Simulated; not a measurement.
Cell and atoms of amorphous Al44O72H4 on silicon (001): Atoms 1 to 64 are the crystal's; the lateral cell is the crystal's, and c was relaxed.

```xyz
184
Lattice="10.9400 0.0000 0.0000 0.0000 10.9400 0.0000 0.0000 0.0000 22.9946" Properties=species:S:1:pos:R:3 pbc="T T T"
Si    10.7812     2.5430     0.2021
Si     2.8590    10.6806     0.1410
Si    10.3851     8.6304     0.7460
Si     2.5151     5.5739     0.2857
Si     5.6655     2.4412     0.3639
Si     8.7770    10.3380     0.4748
Si     5.0950     8.1401     0.2667
Si     7.9266     5.8457     0.5321
Si     1.0991     4.1420     1.5252
Si     4.0282     1.2710     1.6033
Si     1.3194     9.6702     1.7073
Si     3.9308     6.7725     1.7573
Si     6.7950     4.0987     1.6462
Si     9.5486     1.2329     1.7211
Si     6.7530     9.5389     1.4709
Si     9.3912     6.9529     1.9722
Si     0.0055     0.0345     3.1418
Si     2.6122     2.7721     2.8827
Si    10.8430     5.4915     3.0829
Si     2.6326     8.2414     3.0550
Si     5.4719    10.9298     2.9808
Si     8.1937     2.7159     2.9829
Si     5.3993     5.4543     3.0341
Si     7.9826     8.3277     3.1745
Si     1.3225     1.4441     4.4007
Si     3.9920     4.1003     4.3299
Si     1.2641     6.9063     4.4447
Si     4.0762     9.5670     4.3656
Si     6.8365     1.4017     4.3780
Si     9.5093     4.0974     4.4021
Si     6.6847     6.8730     4.4397
Si     9.5216     9.6307     4.4918
Si    10.9192     2.8013     5.7869
Si     2.6829     0.0119     5.6755
Si    10.8638     8.2402     5.9129
Si     2.6753     5.5308     5.7256
Si     5.4245     2.7862     5.6909
Si     8.2412     0.1298     5.8293
Si     5.4041     8.2484     5.8290
Si     8.1519     5.5402     5.6937
Si     1.3394     4.1714     7.1141
Si     4.0653     1.3516     6.9523
Si     1.3848     9.6577     7.2329
Si     4.0271     6.8507     7.1563
Si     6.7779     4.2496     7.0546
Si     9.6246     1.4877     7.2591
Si     6.8363     9.6798     7.0919
Si     9.4475     6.8074     7.2060
Si     0.2173     0.2407     8.6734
Si     2.8317     2.7976     8.3154
Si    10.7634     5.3121     8.5233
Si     2.6886     8.1626     8.5915
Si     5.2131    10.8242     8.3478
Si     8.0582     2.8491     8.4579
Si     5.4657     5.5728     8.5353
Si     8.1619     8.3208     8.5155
Si     1.8415     1.5909    10.0365
Si     4.5716     3.6506     9.6504
Si     1.3841     6.5517     9.7263
Si     4.3791     8.9196    10.1190
Si     6.1597     1.8486     9.3529
Si     9.2838     4.0666    10.0895
Si     6.3146     7.4488     9.7574
Si     9.4407     9.9466     9.7552
Al     4.9993     9.7326    17.9678
Al     4.3118     3.5927    12.1916
Al     2.4056     5.1552    16.0317
Al     9.0539     6.0682    20.4809
Al     1.7942     9.4118    19.2534
Al     1.7321     5.4234    13.2499
Al     3.1386     8.3077    16.7094
Al    10.2265     7.9539    19.0969
Al     7.4907     0.3214    11.5334
Al     8.5976    10.5159    20.2521
Al    10.9133     1.2004    18.7344
Al     7.2439     8.0775    18.8929
Al     7.4144     1.2449    18.5504
Al     5.2721     9.2409    12.6508
Al    10.1185     4.8424    15.1076
Al     6.0093     6.3225    21.1780
Al    10.7610     4.6236    18.4969
Al     2.1344     6.0709    18.8067
Al     4.7176     6.1378    14.0148
Al     9.5416     7.9810    14.7295
Al     1.5024     3.8611    11.1419
Al     2.9856     8.4992    13.3897
Al     9.0854     2.5162    12.9421
Al     1.0886     9.9770    14.6289
Al     3.9155     3.8350    20.8442
Al     8.0135    10.2671    13.9550
Al     6.2323     4.1229    18.8693
Al     9.7421     5.8125    12.2892
Al     5.7479     4.5843    16.2160
Al     2.2865     3.0279    18.7447
Al     6.6105     1.7648    21.0888
Al     7.0917     4.5527    13.8043
Al     3.0241     7.9563    21.3579
Al     2.0140     1.0334    21.1551
Al     4.4697     1.7385    17.2807
Al     1.6476     1.8324    16.3135
Al     6.5847     1.6930    15.6024
Al     3.7411     0.7982    14.1772
Al     4.2812     1.0538    11.0486
Al     0.1011     8.5340    12.0431
Al     8.3605     6.1647    17.0979
Al     6.4013     7.8876    15.5158
Al     9.5247     2.4344    16.3336
Al     0.3511     7.8158    21.6956
O      8.7758     5.4389    10.8911
O      6.9320     1.4988    22.7949
O      2.7932     1.5333    17.6953
O      0.5164     8.7777    18.2515
O      0.7838     7.3258    11.0470
O      3.7679     9.2462    22.7097
O      4.7554    10.2855    11.1360
O      1.8514     6.8087    22.2685
O      9.5493     4.4374    19.8665
O      8.7999     5.5316    22.1486
O      5.4439     4.8879    20.2674
O      9.8013     2.8818    14.6146
O      7.3595     7.6449    17.1511
O     10.3086     9.6039    14.8118
O      9.6538     2.9925    11.3421
O      1.9848     0.7273    14.9102
O      6.4745     5.9544    15.1073
O      5.1462     3.3720    17.5791
O      2.9550     6.6507    13.6394
O      4.6979     1.5278    15.5314
O      2.6535     4.0290    12.6656
O      9.8755     9.5224    11.2855
O      2.7856     7.4649    19.6473
O      9.8382     4.1661    16.8618
O      5.6734     0.5383    17.8341
O      8.8513     5.0639    13.6992
O      6.9987     0.3272    20.1184
O      6.6028     6.6427    22.8533
O      5.3256     7.8505    13.9627
O      8.2176     0.0797     9.9989
O     10.9174     1.3916    16.8716
O      9.5264     6.5013    15.7565
O      7.3784     6.7316    20.1042
O      6.2321     1.5106    11.0886
O      1.9808     3.5634    16.6789
O      2.9785     2.3233    20.2958
O      8.6328     0.7828    12.9014
O      7.0518     0.1848    15.0556
O      4.7529     7.4736    21.6293
O      1.2020     0.2593    19.6246
O      0.3490     4.9171    12.2636
O      3.9759     8.1991    11.7881
O      3.1842     9.5884    18.0418
O      4.9539     8.6074    16.5037
O      4.1693     1.8136    12.7614
O      4.0203    10.0825    13.6906
O      0.8606     1.7950    22.1909
O      9.0622    10.6086    21.8641
O      2.2734     8.8042    15.2646
O      9.2242     0.7864    19.0483
O      5.1692     2.7094    21.6980
O      9.6353     3.1459    22.1269
O      3.0384     4.5649    19.2706
O      6.9341     9.8804    12.5334
O      7.0150     2.7140    19.5627
O      3.3915     4.6803    22.2487
O      5.4475     4.8034    12.9806
O      2.6067     6.6048    17.0818
O      0.9726     5.2298    14.8764
O      4.1322     5.0897    15.4702
O      6.6394     3.4152    15.1432
O      5.8192     8.9301    19.2196
O      0.5046     2.9043    18.9475
O      1.4064     9.3249    12.9626
O      7.8871     8.5913    14.6908
O      9.4314     6.4468    18.5092
O      7.9155     1.8904    16.9224
O     10.1037     7.3846    13.1229
O      8.7397     8.9931    19.3363
O      7.0015     5.0288    17.5495
O      1.5684     9.0549    21.0415
O      2.2381     5.2641    10.3179
H      9.2729     4.0550    22.3329
H      7.5130     3.1545    12.8618
H      9.7121     3.7492    20.5814
H      6.6918     7.0568    11.1646
```

All values below come from PBE, scalar-relativistic without spin-orbit coupling (plane waves to 420 eV, PAW).

The film was packed at random, melted and quenched by ab initio MD while the crystal's atoms were held, annealed with the faces free, and all was then relaxed with DFT. The hot cell started wider than the set density and was brought back towards it in steps. It is a model cell: composition and starting density were chosen by hand. No dispersion term was used.

Bonds are counted up to Si-Si 2.60 Å, Si-Al 2.55 Å, Si-O 2.12 Å, Si-H 1.70 Å, Al-Al 2.66 Å, Al-O 2.32 Å, Al-H 1.82 Å, O-O 1.58 Å, O-H 1.16 Å, H-H 0.90 Å. Two cations that share two anions don't count as bonded, nor two that share one unless they lie closer than Si-Si 2.38 Å, Si-Al 2.48 Å, Al-Al 2.59 Å.

Q: Which bonds join crystal and film, and how many per nm² of interface (two interfaces a cell)?

A: Si-O: 21 (8.8 per nm²), Si-Al: 3 (1.3 per nm²), Si-H: 1 (0.4 per nm²).

Q: Give the coordination and bond lengths of the film's atoms.

A: 
```yaml
Mean coordination of Al by anions: 4.05 (1 with 2, 7 with 3, 25 with 4, 11 with 5); 3 close contacts or bonds to cations besides
Mean coordination of O: 2.79 (17 with 2, 53 with 3, 2 with 4)
Mean coordination of H: 1.25 (3 with 1, 1 with 2)
Mean Al-O bond: 1.839 Å (spread 0.087 Å, 178 counted)
Mean Al-H bond: 1.718 Å (spread 0.020 Å, 2 counted)
Mean O-H bond: 1.003 Å (spread 0.003 Å, 2 counted)
Bond angle at Al: mean 107.6°, spread 20.4°
Bond angle at O: mean 117.9°, spread 17.9°
```

Q: How many Si atoms have 0, 1, 2, 3 and 4 or more oxygen neighbours?

A: 0: 52, 1: 3, 2: 9.
